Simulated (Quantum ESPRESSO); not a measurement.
# A self-consistent single point of TlCrTe2 (P-3m1, 4 atoms in the cell) with Quantum ESPRESSO

Method of the run: LDA (PZ), GBRV 1.5 ultrasoft (LDA) pseudopotentials (plane waves; Quantum ESPRESSO 7.5).

Input:

```fortran
&CONTROL
   calculation = 'scf',
   prefix = 'tlcrte2',
   outdir = './tmp/',
   pseudo_dir = './',
   tprnfor = .true.,
   tstress = .true.,
/
&SYSTEM
   ibrav = 0,
   nat = 4,
   ntyp = 3,
   ecutwfc = 50,
   ecutrho = 400,
   occupations = 'smearing',
   smearing = 'gaussian',
   degauss = 0.0099958,
   nspin = 2,
   starting_magnetization(1) = 0.214,
/
&ELECTRONS
   conv_thr = 1.0e-11,
   mixing_beta = 0.3,
/
ATOMIC_SPECIES
Cr    51.9961  cr_lda_v1.5.uspp.F.UPF
Tl   204.3800  tl_lda_v1.2.uspp.F.UPF
Te   127.6000  te_lda_v1.uspp.F.UPF
CELL_PARAMETERS {angstrom}
   4.109829893     0.000000000     0.000000000
  -2.054914946     3.559217093     0.000000000
   0.000000000     0.000000000     7.948880000
ATOMIC_POSITIONS {crystal}
Cr    0.000000000    0.000000000    0.500000000
Tl    0.000000000    0.000000000    0.000000000
Te    0.666666667    0.333333333    0.683300000
Te    0.333333333    0.666666667    0.316700000
K_POINTS {automatic}
5 5 3  0 0 0
```

Output (repeated stretches shortened):

```
     Message from routine setup:
     using ibrav=0 with symmetry is DISCOURAGED, use correct ibrav instead
     G-vector sticks info
     --------------------
     sticks:   dense  smooth     PW     G-vecs:    dense   smooth      PW
     Sum        1663     847    241               105989    37489    5797

     bravais-lattice index     =            0
     lattice parameter (alat)  =       7.7665  a.u.
     unit-cell volume          =     784.6588 (a.u.)^3
     number of atoms/cell      =            4
     number of atomic types    =            3
     number of electrons       =        39.00
     number of Kohn-Sham states=           24
     kinetic-energy cutoff     =      50.0000  Ry
     charge density cutoff     =     400.0000  Ry
     scf convergence threshold =      1.0E-11
     mixing beta               =       0.3000
     number of iterations used =            8  plain     mixing
     Exchange-correlation= SLA  PZ   NOGX NOGC
                           (   1   1   0   0   0   0   0)

     crystal axes: (cart. coord. in units of alat)
               a(1) = (   1.000000   0.000000   0.000000 )
               a(2) = (  -0.500000   0.866025   0.000000 )
               a(3) = (   0.000000   0.000000   1.934114 )

     reciprocal axes: (cart. coord. in units 2 pi/alat)
               b(1) = (  1.000000  0.577350 -0.000000 )
               b(2) = (  0.000000  1.154701  0.000000 )
               b(3) = (  0.000000 -0.000000  0.517033 )

     ./cr_lda_v1.5.uspp.F.UPF
     Pseudo is Ultrasoft + core correction, Zval = 14.0
     Using radial grid of  857 points,  6 beta functions with:
     Q(r) pseudized with  8 coefficients,  rinner =    0.950   0.950   0.950
                                                       0.950   0.950

     ./tl_lda_v1.2.uspp.F.UPF
     Pseudo is Ultrasoft + core correction, Zval = 13.0
     Using radial grid of  899 points,  6 beta functions with:
   [... lines left out ...]

     Starting magnetic structure
     atomic species   magnetization
     Cr              0.214
     Tl              0.000
     Te              0.000

     12 Sym. Ops., with inversion, found

   Cartesian axes

     site n.     atom                  positions (alat units)
         1        Cr     tau(   1) = (   0.0000000   0.0000000   0.9670571  )
         2        Tl     tau(   2) = (   0.0000000   0.0000000   0.0000000  )
         3        Te     tau(   3) = (   0.5000000   0.2886751   1.3215802  )
         4        Te     tau(   4) = (  -0.0000000   0.5773503   0.6125339  )

     number of k points=    12  Gaussian smearing, width (Ry)=  0.0100
                       cart. coord. in units 2pi/alat
        k(    1) = (   0.0000000   0.0000000   0.0000000), wk =   0.0133333
        k(    2) = (   0.0000000   0.0000000   0.1723442), wk =   0.0266667
        k(    3) = (   0.0000000   0.2309401   0.0000000), wk =   0.0800000
   [... 9 lines left out ...]

     Dense  grid:   105989 G-vectors     FFT dimensions: (  50,  50,  96)

     Smooth grid:    37489 G-vectors     FFT dimensions: (  36,  36,  72)

     Initial potential from superposition of free atoms

     starting charge      37.9962, renormalised to      39.0000

     negative rho (up, down):  2.591E-02 2.574E-02
     Self-consistent Calculation

     iteration #  1     ecut=    50.00 Ry     beta= 0.30
     Davidson diagonalization with overlap
     ethr =  1.00E-02,  avg # of iterations =  2.3

     negative rho (up, down):  2.641E-02 2.679E-02

     total energy              =    -370.42463759 Ry
     estimated scf accuracy    <       7.50402162 Ry

     total magnetization       =     1.85 Bohr mag/cell
     absolute magnetization    =     2.03 Bohr mag/cell

     iteration #  2     ecut=    50.00 Ry     beta= 0.30
     Davidson diagonalization with overlap
     ethr =  1.00E-02,  avg # of iterations =  5.8

     negative rho (up, down):  2.634E-02 2.668E-02

     total energy              =    -372.55832334 Ry
     estimated scf accuracy    <      21.63746145 Ry

     total magnetization       =     0.17 Bohr mag/cell
     absolute magnetization    =     0.21 Bohr mag/cell

     iteration #  3     ecut=    50.00 Ry     beta= 0.30
     Davidson diagonalization with overlap
     ethr =  1.00E-02,  avg # of iterations =  3.9

   [... lines left out ...]
     absolute magnetization    =     1.79 Bohr mag/cell

   [... 22 blocks of this kind left out ...]

     iteration # 26     ecut=    50.00 Ry     beta= 0.30
     Davidson diagonalization with overlap
     ethr =  5.33E-13,  avg # of iterations =  4.2

     negative rho (up, down):  2.484E-02 2.798E-02

     total energy              =    -373.45204294 Ry
     estimated scf accuracy    <          4.2E-11 Ry

     total magnetization       =     3.04 Bohr mag/cell
     absolute magnetization    =     3.70 Bohr mag/cell

     iteration # 27     ecut=    50.00 Ry     beta= 0.30
     Davidson diagonalization with overlap
     ethr =  1.07E-13,  avg # of iterations =  3.7

     negative rho (up, down):  2.484E-02 2.798E-02

     Magnetic moment per site  (integrated on atomic sphere of radius R)
     atom   1 (R=0.279)  charge= 12.5528  magn=  3.0729
     atom   2 (R=0.347)  charge= 11.7362  magn= -0.0150
     atom   3 (R=0.279)  charge=  3.3866  magn= -0.1001
     atom   4 (R=0.279)  charge=  3.3866  magn= -0.1001
     End of self-consistent calculation

 ------ SPIN UP ------------

          k = 0.0000 0.0000 0.0000 (  4707 PWs)   bands (ev):

   -64.6666 -36.3652 -36.3399 -36.3399  -4.7511  -3.8563  -3.8563  -3.8015
    -3.7629  -3.7629  -3.4014   0.2470   4.6200   4.6200   4.8359   5.9640
     6.1053   6.1053   6.8255   7.3056   7.3056   9.1623   9.1623  10.9021

          k = 0.0000 0.0000 0.1723 (  4690 PWs)   bands (ev):

   -64.6666 -36.3652 -36.3399 -36.3399  -4.6580  -3.8754  -3.8563  -3.8563
    -3.7629  -3.7629  -3.5285   0.7761   3.4069   4.6091   4.6091   6.1004
     6.1004   6.5414   7.3750   7.3750   7.8498   9.1027   9.1027  10.6057

   [... 10 blocks of this kind left out ...]

 ------ SPIN DOWN ----------

          k = 0.0000 0.0000 0.0000 (  4707 PWs)   bands (ev):

   -61.5259 -33.3250 -33.2834 -33.2834  -4.7240  -3.8608  -3.8608  -3.8058
    -3.7696  -3.7696  -3.4450   0.2875   5.2865   5.5510   5.5510   5.9237
     7.3219   7.3219   8.5527   8.5527   8.9372  10.4860  10.4860  11.0900

          k = 0.0000 0.0000 0.1723 (  4690 PWs)   bands (ev):

   -61.5259 -33.3250 -33.2834 -33.2834  -4.6270  -3.8857  -3.8608  -3.8608
    -3.7695  -3.7695  -3.5641   0.7854   3.6318   5.5286   5.5286   7.3926
     7.3926   7.7853   8.5380   8.5380   8.9213  10.4006  10.4006  10.8065

   [... 10 blocks of this kind left out ...]

     the Fermi energy is     7.5327 ev

!    total energy              =    -373.45204294 Ry
     estimated scf accuracy    <          6.3E-12 Ry
     smearing contrib. (-TS)   =      -0.00066432 Ry
     internal energy E=F+TS    =    -373.45137862 Ry

     The total energy is F=E-TS. E is the sum of the following terms:
     one-electron contribution =    -165.40172378 Ry
     hartree contribution      =     101.03651187 Ry
     xc contribution           =    -112.88937191 Ry
     ewald contribution        =    -196.19679481 Ry

     total magnetization       =     3.04 Bohr mag/cell
     absolute magnetization    =     3.70 Bohr mag/cell

     convergence has been achieved in  27 iterations

     negative rho (up, down):  2.484E-02 2.798E-02

     Forces acting on atoms (cartesian axes, Ry/au):

     atom    1 type  1   force =     0.00000000    0.00000000    0.00000000
     atom    2 type  2   force =    -0.00000000    0.00000000    0.00000000
     atom    3 type  3   force =    -0.00000000   -0.00000000   -0.01214087
     atom    4 type  3   force =    -0.00000000   -0.00000000    0.01214087

     Total force =     0.017170     Total SCF correction =     0.000001

     negative rho (up, down):  2.484E-02 2.798E-02
          total   stress  (Ry/bohr**3)                   (kbar)     P=      -45.13
  -0.00028898   0.00000000   0.00000000          -42.51        0.00        0.00
   0.00000000  -0.00028898   0.00000000            0.00      -42.51        0.00
   0.00000000   0.00000000  -0.00034234            0.00        0.00      -50.36

   JOB DONE.
```

The run converged in 27 iterations.

The starting cell comes from a database of computed structures (which also holds hypothetical and non-ambient phases and stackings), without a prior relaxation at this level. With one magnetic atom in the cell only a parallel order is possible. With a pressure of about -5 GPa the cell is away from its equilibrium volume at this level.

Cost on one core of a shared machine: roughly 2 min.
